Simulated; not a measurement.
Consider the following.

End structure of SiH3 on the 1x1 (10-10) surface of wurtzite AlN (cut with top plane Al + N), one in a 2x1 cell, started at the site 'top N':

```yaml
crystal:
  lattice:
    - [6.26051, 0.00000, 0.00000]
    - [0.00000, 5.01816, 0.00000]
    - [0.00000, 0.00000, 28.50000]
  atoms:
    - { symbol: Al, position: [0.25000, 0.02241, 0.35083] }
    - { symbol: Al, position: [0.75000, 0.02241, 0.35083] }
    - { symbol: N, position: [0.25000, 0.37314, 0.34316] }
    - { symbol: N, position: [0.75000, 0.37314, 0.34316] }
    - { symbol: Al, position: [0.00000, 0.48987, 0.37024] }
    - { symbol: Al, position: [0.50000, 0.48987, 0.37024] }
    - { symbol: N, position: [0.00000, 0.87145, 0.37292] }
    - { symbol: N, position: [0.50000, 0.87145, 0.37292] }
    - { symbol: Al, position: [0.00000, 0.99850, 0.43815] }
    - { symbol: Al, position: [0.50000, 0.99850, 0.43815] }
    - { symbol: N, position: [0.00000, 0.37756, 0.43675] }
    - { symbol: N, position: [0.50000, 0.37756, 0.43675] }
    - { symbol: Al, position: [0.25000, 0.49439, 0.46754] }
    - { symbol: Al, position: [0.75000, 0.49439, 0.46754] }
    - { symbol: N, position: [0.25000, 0.87668, 0.46832] }
    - { symbol: N, position: [0.75000, 0.87668, 0.46832] }
    - { symbol: Al, position: [0.24995, 0.99647, 0.53196] }
    - { symbol: Al, position: [0.74949, 0.99521, 0.53245] }
    - { symbol: N, position: [0.24954, 0.37710, 0.53138] }
    - { symbol: N, position: [0.75111, 0.37751, 0.53170] }
    - { symbol: Al, position: [0.00190, 0.49665, 0.56289] }
    - { symbol: Al, position: [0.49899, 0.49709, 0.56202] }
    - { symbol: N, position: [0.00203, 0.87751, 0.56351] }
    - { symbol: N, position: [0.49715, 0.87732, 0.56367] }
    - { symbol: Al, position: [0.99305, 0.99268, 0.62784] }
    - { symbol: Al, position: [0.50425, 0.99288, 0.62856] }
    - { symbol: N, position: [0.00281, 0.37344, 0.62755] }
    - { symbol: N, position: [0.49993, 0.37206, 0.62544] }
    - { symbol: Al, position: [0.25585, 0.48703, 0.65927] }
    - { symbol: Al, position: [0.74844, 0.51465, 0.65080] }
    - { symbol: N, position: [0.24774, 0.87429, 0.65988] }
    - { symbol: N, position: [0.74951, 0.86969, 0.65616] }
    - { symbol: Si, position: [0.21424, 0.93979, 0.72120] }
    - { symbol: H, position: [0.42077, 0.98707, 0.74581] }
    - { symbol: H, position: [0.06340, 0.16788, 0.72904] }
    - { symbol: H, position: [0.11030, 0.69349, 0.74133] }
```

Model: 36-atom slab, 8.9 Å thick at the start under the adsorbate (thin: gaps and levels are the slab's own), 3x4x1 mesh, Fermi-Dirac 0.01 eV, dipole correction, single point; no symmetry held, on the structure that PBE left; spin-polarised, ending with about 1.0 μB a cell; orders that need a larger cell were not tried, no spin-orbit, no U, no dispersion correction. The program's check for a lower electronic state was not made. At the end its Si is bonded to a surface N (1.79 Å); the nearest Al is 2.89 Å away. In PBE it is, or lies within 0.03 eV of, the lowest of the starts that converged; the order may differ at this level.

A negative adsorption energy means that the adsorbate is more stable on the surface than in its reference.

Question: Predict the adsorption energy against SiH4(g) − ½ H2(g) at the same level from the program with r2SCAN, at the PBE geometry and the start's symmetry.

Answer: -0.34 eV

Question: Predict the change of the step from the bottom to the top vacuum level, against the clean slab from r2SCAN, at the PBE geometry and the start's symmetry.

Answer: 0.59 eV
